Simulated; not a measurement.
Unnamed-code run on Rb2LiInF6 (Fm-3m, 10 atoms in the cell): self-consistent single point

Computed with PBEsol, default PAW files made with PBE (plane waves; the unnamed code).

The input file:

Unnamed-code input:
```yaml
crystal:
  lattice:
    - [0.000000, 4.284550, 4.284550]
    - [4.284550, 0.000000, 4.284550]
    - [4.284550, 4.284550, 0.000000]
  atoms:
    - { symbol: Rb, position: [0.250000, 0.250000, 0.250000] }
    - { symbol: Rb, position: [0.750000, 0.750000, 0.750000] }
    - { symbol: Li, position: [0.500000, 0.500000, 0.500000] }
    - { symbol: In, position: [0.000000, 0.000000, 0.000000] }
    - { symbol: F, position: [0.247150, 0.247150, 0.752850] }
    - { symbol: F, position: [0.752850, 0.752850, 0.247150] }
    - { symbol: F, position: [0.752850, 0.247150, 0.247150] }
    - { symbol: F, position: [0.247150, 0.752850, 0.752850] }
    - { symbol: F, position: [0.247150, 0.752850, 0.247150] }
    - { symbol: F, position: [0.752850, 0.247150, 0.752850] }
basis:
  ecutwfc: 30.9 Ry
kpoints:
  mp_grid: { grid: [4, 4, 4] }
hamiltonian:
  xc: pbesol
  pseudopotentials: { kind: paw }
scf:
  occupations: { method: gaussian, width: 0.0007 Ry }
output:
  forces: true
  eigenvalues: true
  stress: true
```

Output, abridged:

```
WARN dft: RAYON_NUM_THREADS=1 ignored (pool sized by the plan → 1); use --threads N
Pseudopotentials: kind: paw
Pseudopotential: Rb, paw, valence charge 9
Pseudopotential: Li, paw, valence charge 3
Pseudopotential: In, paw, valence charge 13
Pseudopotential: F, paw, valence charge 7
Crystal: 10 atoms, lattice volume = 157.306 Å³
Basis set: ecut = 420.4159175005146 eV, 3119 PW (Γ), exchange–correlation on 90×90×90 points (8 copies of the dense FFT grid, shifted against one another)
Bands: 48, of which v1, the nominal top of the filled ones, is band 38 counted from 1 (37 counted from 0)
Symmetry: 48 space group operations
Space group: Fm-3m (ITA 225), of the structure as read, at distance tolerance 5.4e-5 Å
k-points: 8 of 64
PAW frozen core: Rb, regenerated for the run's functional, and the local potential with it
PAW frozen core: In, regenerated for the run's functional, and the local potential with it
PAW frozen core: F, regenerated for the run's functional, and the local potential with it
Initial density: superposition of atomic densities (neutral atoms: chi_scale 0, normalization atom), corrected by the library's trained network
Initial wavefunctions: pseudopotential atomic-orbital guess
Eigensolver: davidson
Functional: x = pbesol(κ = 0.804, μ = 0.12345679012345678), c = pbesol(β = 0.046)
SCF iter   1: F=—  HF=-16975.872654 eV  |F-HF|=—  |Δ(HF+E_count)|=         —  Δρ=1.25e-2  dr2=1.59e-1  ethr=1.77e-3  ⟨swp⟩=7.2  Hψ=1778  notcnv=0  defer=4
all-band conjugate gradients solve this SCF's bands
preconditioner: auto → Resta (q_TF=auto, 2.417 Å⁻¹)
SCF iter   2: F=—  HF=-16975.827545 eV  |F-HF|=—  |Δ(HF+E_count)|=   4.51e-2  Δρ=2.73e-3  dr2=4.86e-3  ethr=2.09e-4  ⟨swp⟩=2.4  Hψ=768  notcnv=0  defer=30
SCF iter   3: F=—  HF=-16975.826392 eV  |F-HF|=—  |Δ(HF+E_count)|=   1.15e-3  Δρ=7.65e-4  dr2=7.37e-4  ethr=6.39e-6  ⟨swp⟩=2.1  Hψ=604  notcnv=0  defer=30
SCF iter   4: F=—  HF=-16975.826406 eV  |F-HF|=—  |Δ(HF+E_count)|=   1.45e-5  Δρ=1.81e-4  dr2=3.73e-5  ethr=9.70e-7  ⟨swp⟩=2.0  Hψ=708  notcnv=0  defer=30
SCF iter   5: F=—  HF=-16975.826603 eV  |F-HF|=—  |Δ(HF+E_count)|=   1.97e-4  Δρ=3.23e-5  dr2=1.32e-6  ethr=4.91e-8  ⟨swp⟩=2.0  Hψ=516  notcnv=0  defer=30
SCF iter   6: F=-16975.826606 eV  HF=-16975.826606 eV  |F-HF|=7.84e-8  |Δ(HF+E_count)|=   2.55e-6  Δρ=4.92e-6  dr2=4.71e-8  ethr=1.32e-10  ⟨swp⟩=12.8  Hψ=2047  notcnv=0
SCF 1 converged in 6 iterations: F = -16975.826606 eV  dr2 = 4.71e-8
SCF converged after 6 iterations
Free energy (F): -16975.826606 eV
Harris-Foulkes:  -16975.826606 eV  (|F-HF|=7.84e-8)
Internal energy: -16975.826606 eV  (E = F + TS)
E sigma→0 (E₀):  -16975.826606 eV
Fermi energy:    4.428655 eV
--- Per-component energies (eV) ---
  E_band       = -479.025437
  E_kinetic    = 1887.667998
  E_local      = -6121.276001  (includes V_loc(G=0)·N_el)
  E_nonlocal   = 1131.853942
  E_hartree    = 2205.943816
  E_xc         = -953.104904
  E_vxc        = -993.345516  (∫ρ·V_xc dr)
  E_paw        = -10410.650093  (= ΣΔE_a)
  E_vpaw       = -795.836069  (= ΣTr[D̂ρ^β])
  E_aug_tail   = 0.012100  (compensation charges beyond the density's cutoff)
  E_ewald      = -4717.011363
  E_core_change = 0.737900  (= ΣΔE_core)
  E_smearing   = -0.000000  (= −TS)
  E_closure    = 0.000000  (closes the sum)
  Σ components = -16975.826606   (vs F -16975.826606, Δ=0.00e0)
--- Forces (eV/Å), atoms counted from 1 ---
  atom   1  Rb    -0.00000000    -0.00000000     0.00000000
  atom   2  Rb    -0.00000000     0.00000000     0.00000000
  atom   3  Li     0.00000000     0.00000000     0.00000000
  atom   4  In    -0.00000000     0.00000000    -0.00000000
  atom   5  F     -0.00000000    -0.00000000    -0.24874321
  atom   6  F      0.00000000     0.00000000     0.24874321
  atom   7  F     -0.24874321    -0.00000000     0.00000000
  atom   8  F      0.24874321     0.00000000     0.00000000
  atom   9  F      0.00000000    -0.24874321     0.00000000
  atom  10  F     -0.00000000     0.24874321     0.00000000
  max |Σ_I F_I| component: 8.38e-17 eV/Å
--- Stress (GPa, compression-positive) ---
       -3.117562      -0.000000      -0.000000
       -0.000000      -3.117562      -0.000000
        0.000000      -0.000000      -3.117562
  P = ⅓ Tr σ = -3.1176 GPa (-31.176 kbar)
  The stress holds the Pulay correction. Without it, at fixed plane waves, as pw.x and ABINIT print it: P = -3.6313 GPa
--- Band table (eV; the first three rows and the last of 8) ---
  k-point 0: bands = ["-38.9868", "-20.4029", "-20.3218", "-17.6957", "-17.4089", "-17.4089", "-17.4066", "-17.4066", "-17.4066", "-8.8067", "-8.8067", "-8.8067", "-8.6983", "-8.6983", "-4.7297", "-4.7297", "-4.7297", "-4.5179", "-4.5179", [...]
  k-point 1: bands = ["-38.9868", "-20.3859", "-20.3287", "-17.6816", "-17.4458", "-17.4445", "-17.4445", "-17.3715", "-17.3715", "-8.8047", "-8.8047", "-8.8016", "-8.7058", "-8.7058", "-4.6765", "-4.6765", "-4.6230", "-4.5224", "-4.5224", [...]
  k-point 2: bands = ["-38.9868", "-20.3527", "-20.3519", "-17.6597", "-17.4928", "-17.4599", "-17.4599", "-17.3567", "-17.3567", "-8.8028", "-8.8028", "-8.7968", "-8.7133", "-8.7133", "-4.5857", "-4.5857", "-4.5642", "-4.5642", "-4.4498", [...]
  k-point 7: bands = ["-38.9868", "-20.3487", "-20.3487", "-17.6467", "-17.5422", "-17.4371", "-17.4042", "-17.4042", "-17.3699", "-8.7994", "-8.7984", "-8.7984", "-8.7242", "-8.7086", "-4.5921", "-4.5866", "-4.5297", "-4.5297", "-4.3854", [...]
```

The run converged in 6 iterations.

The starting cell comes from a database of computed structures (which also holds hypothetical and non-ambient phases and stackings), without a prior relaxation at this level. With a pressure of about -3 GPa the cell is away from its equilibrium volume at this level. The unnamed code's pressure includes its estimate of the finite-basis (Pulay) stress. Without the estimate this run gives -3.63 GPa.
